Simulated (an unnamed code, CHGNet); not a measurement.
**L1₀ (CuAu-type) FePd: properties by level of theory**

| level (code) | lattice parameter a (Å) | c axis length (Å) |
|---|---|---|
| CHGNet 0.3.0 | 2.782 | [?] |
| PBEsol (unnamed code) | [?] | 3.713 |
| HSE06 (unnamed code) | 2.751 | [?] |

Problem. What belongs in the gaps?

Solution. 
- CHGNet 0.3.0, c axis length (Å): 3.582
- PBEsol (unnamed code), lattice parameter a (Å): 2.666
- HSE06 (unnamed code), c axis length (Å): 3.739

The unnamed code's density-functional and Hartree–Fock values are scalar-relativistic unless marked +SOC, with PAW data made under PBE.

Spin-polarised runs: PBEsol (parallel moments), HSE06 (parallel moments).

Computed values are for the static lattice.
